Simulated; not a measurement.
Consider the surface energy of the W(111) slab, the mean of its two faces. Reaction: 16 W (bcc) → cell A.

Cell A: a slab of W (bcc, Im-3m) cut along (111), 16 atoms, hexagonal cell of 4.50 Å (17.6 Å²), symmetry P-3m1 within 0.02 Å, 13.2 Å thick under 17 Å of vacuum, in-plane vectors held at the crystal's; planes from bottom to top: W × 16; all atoms within 0.5 Å of the crystal's sites, in a cell too small to show a reconstruction; spin state with PBE: run without spin, k-point mesh 12×12×1.
```xyz
16
Lattice="4.5026 0.0000 0.0000 2.2513 3.8994 0.0000 0.0000 0.0000 29.7864" Properties=species:S:1:pos:R:3 pbc="T T T"
W      0.0000     0.0000     8.2796
W      2.2513     1.2998     8.9958
W      4.5026     2.5996     9.6955
W      0.0000     0.0000    10.7794
W      2.2513     1.2998    11.6508
W      4.5026     2.5996    12.5997
W      0.0000     0.0000    13.5232
W      2.2513     1.2998    14.4495
W      4.5026     2.5996    15.3370
W      0.0000     0.0000    16.2632
W      2.2513     1.2998    17.1867
W      4.5026     2.5996    18.1356
W      0.0000     0.0000    19.0070
W      2.2513     1.2998    20.0909
W      4.5026     2.5996    20.7907
W      0.0000     0.0000    21.5068
```

Reference: W (bcc, Im-3m), 1 atom in the cell, the relaxed perfect crystal repeated, atoms not moved again; spin state with PBE: run without spin, k-point mesh 12×12×49 on the run's own vectors.

All numbers come from an electronic-structure code, plane waves with PAW, its PAW set soft_1, cutoff 420 eV, 500 eV for r2SCAN. The structures are at rest with PBE, within the held lattices; other levels are single points on them. Neutral cells; Fermi-Dirac smearing of at most 0.10 eV in the solids, energies taken to zero width. The lattices are those relaxed with PBE, so at other levels the solids can be strained, which adds to the spread. A dispersion term (D3(BJ), or D4 for r2SCAN) was computed beside these levels and is taken off wherever the name lacks it. No zero-point or thermal terms. No structure search was made; lower ones may exist. Spin-orbit coupling is left out. No correction for cell size.

Question: What value does PBE give?

Answer: 3.53 J/m², for 16 W (bcc) → cell A.

Question: What do the other levels give, and how wide is the spread?

Answer: 
| Functional | value (J/m²) | less PBE |
|---|---|---|
| r2SCAN | 3.82 | 0.29 |

The levels shown span 0.29 J/m², from PBE (3.53) to r2SCAN (3.82).
